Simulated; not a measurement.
**Monolayer 1H WTe2 (a metastable form) under -2 % biaxial strain**

These are HSE06, at the PBE geometry (plane waves to 420 eV, PAW) values and carry that method's errors.

Set-up: 3 atoms; mesh 6x6x1; 0.025 eV smearing; dipole correction on; single point; on the structure that PBE left under its start's symmetry; no spin, no spin-orbit, no U.

| Item | Value |
|---|---|
| gap of the slab on its k-mesh | 1.70 eV |
| highest filled level below the top vacuum level | 4.91 eV |
| cost | about 2.1 core-minutes (a rough figure) |
